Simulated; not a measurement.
## Seebeck coefficient of n-type BAs (F-43m) against temperature

BAs (F-43m), n-type; conventional cell a = 4.768 Å, b = 4.768 Å, c = 4.768 Å, α = 90.00°, β = 90.00°, γ = 90.00°. These are PBEsol, rigid bands (plane waves, PAW, scalar-relativistic) values and carry that method's errors. Geometry: cell and atoms relaxed with PBEsol. Sums run over bands interpolated from the self-consistent mesh; computed gap 1.08 eV. |S| is the size of the Seebeck coefficient, averaged over directions. The electron density is held at 1e18 cm⁻³, under a fifth of N_c and over ten times the intrinsic density in every row, and the structure is held as it is at all temperatures.

Here T stands for T and |S| for |S|.

| T (K) | |S| (μV/K) |
|---|---|
| 300 | 518 |
| 400 | 556 |
| 500 | 585 |
| 600 | 610 |
| 800 | ? |

Fit |S| of the 4 rows that show it with a straight line in ln T. With u = ln T - 6.08, the rows have u = -0.37622, -0.08854, 0.13461, 0.31693. Means: u -0.0033050, |S| 567.2. About the means, the sum of products is 35.463 and the sum of squares of u is 0.26790; the slope is their ratio. Least squares gives |S| = 567.7 + 132.4·u. Residuals (row less fit): 0.1, 0.0, -0.5, 0.3; standard error 0.4 (degrees of freedom: 2). With one parabolic band N_c grows as T^(3/2), which gives a slope of (3/2)·k_B/e = 129 μV/K; the fit has 132.

Q: Estimate the missing |S| (T = 800); what did the run itself give?

A: u = 0.60461, so |S| = 567.7 + 132.4 × 0.60461 = 647.8 μV/K. The calculation gives 651 μV/K, 3.2 μV/K above the prediction (2.4 % of the range of |S| in the table). The row lies outside the fitted rows, so this is an extrapolation. From the scatter of the fitted rows alone, a prediction at this place has a standard error of 0.7 μV/K, so the miss is 4.4 times that.

Series that bend far from this form aren't tabulated. Rigid bands with a gap fixed in temperature, one relaxation time for all states and one kind of carrier; polarons and phonon drag are left out, and so is whether such doping can be reached. Spin-orbit coupling is left out.
